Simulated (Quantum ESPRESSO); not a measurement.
Quantum ESPRESSO is run on a sheet of Te2Pt (3 atoms in the cell), and the run fails. The aim is a self-consistent single point with DFT, LDA (PZ), plane waves, GBRV 1.5 ultrasoft (LDA) pseudopotentials.

Input:

```fortran
&CONTROL
   calculation = 'scf'
   prefix = 'pwscf'
   outdir = './tmp'
   pseudo_dir = './'
   tprnfor = .true.
   tstress = .true.
/
&SYSTEM
   ibrav = 0
   nat = 3
   ntyp = 2
   ecutwfc = 40
   ecutrho = 320
   occupations = 'smearing'
   smearing = 'cold'
   degauss = 0.0036749
   nbnd = 13
/
&ELECTRONS
   conv_thr = 1.0e-11
   mixing_beta = 0.3
/
ATOMIC_SPECIES
Pt   195.0840  pt_lda_v1.4.uspp.F.UPF
Te   127.6000  te_lda_v1.uspp.F.UPF
CELL_PARAMETERS {angstrom}
   4.013565000     0.000000000     0.000000000
  -2.006783000     3.475850000     0.000000000
   0.000000000     0.000000000    17.263273000
ATOMIC_POSITIONS {crystal}
Pt    0.000206000   -0.005744000    0.500065000
Te    0.337147000    0.672619000    0.596023000
Te    0.662647000    0.333126000    0.403913000
K_POINTS {automatic}
5 5 1  0 0 0
```

Output, abridged:

```
 %%%%%%%%%%%%%%%%%%%%%%%%%%%%%%%%%%%%%%%%%%%%%%%%%%%%%%%%%%%%%%%%%%%%%%%%%%%%%%
     Error in routine setup (1):
     too few bands
 %%%%%%%%%%%%%%%%%%%%%%%%%%%%%%%%%%%%%%%%%%%%%%%%%%%%%%%%%%%%%%%%%%%%%%%%%%%%%%

     stopping ...
```

Task: Read the log: what does the program object to, and what is the fix?

Result: The fault is too few bands; here the program stops on it instead of giving results. To fix it, raise the band count or leave it to the default. The program stopped before any SCF iteration.

An input that runs soundly differs in these lines (not the only fix; some lines may just follow from the change or write a value another way):
```diff
-   nbnd = 13
```

With that input, the run converged in 19 iterations: free energy E − TS -3590.0408 eV; Fermi level (on the code's own zero) -0.01 eV; pressure averaged over the cell with its vacuum -4.58 GPa; largest force (vector length) 2.573 eV/Å (DFT, LDA (PZ), plane waves, GBRV 1.5 ultrasoft (LDA) pseudopotentials).

On the sound input: the starting cell was generated: these elements placed on a structure prototype, without a prior relaxation; it need not be a known phase or ordering of this composition. Its atoms were displaced at random. Spin polarisation is off. Forces in this geometry exceed 1 eV/Å.
